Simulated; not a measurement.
Effect of uniaxial strain ε_zz = −0.75 % on ZnSiP2

Base system: ZnSiP₂ in the chalcopyrite structure (space group I-42d, No. 122; a = 5.3531 Å, c = 10.4452 Å). Axes: x, y, z lie along a, b, c of the conventional cell.

Now apply this change: uniaxial strain ε_zz = −0.75 %, all other strain components held at zero; the atoms relax in the strained cell.

Calculations: DFT with PBEsol, PAW potentials and a 420 eV plane-wave cutoff, no spin-orbit coupling. Settings: 9×9×9 k-points, 0.05 eV Fermi–Dirac smearing.

- Volume per atom = 18.57 Å³ (base 18.71 Å³)
- Space group = I-42d (No. 122) (base I-42d (No. 122))
- Energy relative to the base (free energy F) = +0.5 meV/atom
- Pressure (mean of the normal stresses, compression positive) = 0.72 GPa (base 0.00 GPa)
- Band gap = 1.09 eV (base 1.16 eV)
- Gap character = direct at Γ (base direct at Γ)
- Width of the top valence band = 1.34 eV (base 1.30 eV)
- Electron mass = 1.4 mₑ along z, 0.25 mₑ across (at Γ) (base 1.4 mₑ along c, 0.25 mₑ across (at Γ))
- Valence-band top at Γ (three highest levels, from the VBM) = 0.00, -0.16, -0.16 eV (base 0.00, -0.12, -0.12 eV)
- Stress (xx, yy, zz, yz, xz, xy; compression positive) = (0.53, 0.53, 1.08, 0.00, 0.00, 0.00) GPa

Final structure:

```
CELL_PARAMETERS angstrom
     -2.67654     2.67654     5.18342
      2.67654    -2.67654     5.18342
      2.67654     2.67654    -5.18342
ATOMIC_POSITIONS crystal
  Zn 0.00000 0.00000 0.00000
  Zn 0.75000 0.25000 0.50000
  Si 0.50000 0.50000 0.00000
  Si 0.25000 0.75000 0.50000
  P  0.87500 0.86050 0.48550
  P  0.13950 0.62500 0.01450
  P  0.37500 0.38950 0.51450
  P  0.61050 0.12500 0.98550
```

Effective masses come from finite differences of ±0.01 Å⁻¹. No phonon test of stability was made.
